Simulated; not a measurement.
**A computed series for ZnCu2SnS4: response to strain**

The reference is ZnCu2SnS4 (space group I-4, No. 82; a = 5.3737 Å, c = 10.7548 Å). Axes: x, y, z lie along a, b, c of the conventional cell.

Strains are applied to the cell and any free atomic positions relax.

Level of theory: PBEsol/PAW, no spin-orbit coupling.

Candidates:
(a) uniaxial strain ε_xx = −1.50 %
(b) uniaxial strain ε_xx = −0.75 %
(c) uniaxial strain ε_xx = −2.25 %

Notes on the quantities. energy relative to the base: free energy F.

Problem. Order them by energy relative to the base, highest first.

Solution. (c) uniaxial strain ε_xx = −2.25 % (+3.3 meV/atom), (a) uniaxial strain ε_xx = −1.50 % (+1.4 meV/atom), (b) uniaxial strain ε_xx = −0.75 % (+0.4 meV/atom)

Whether these cells are dynamically stable was not tested. The final runs are not spin-polarised.
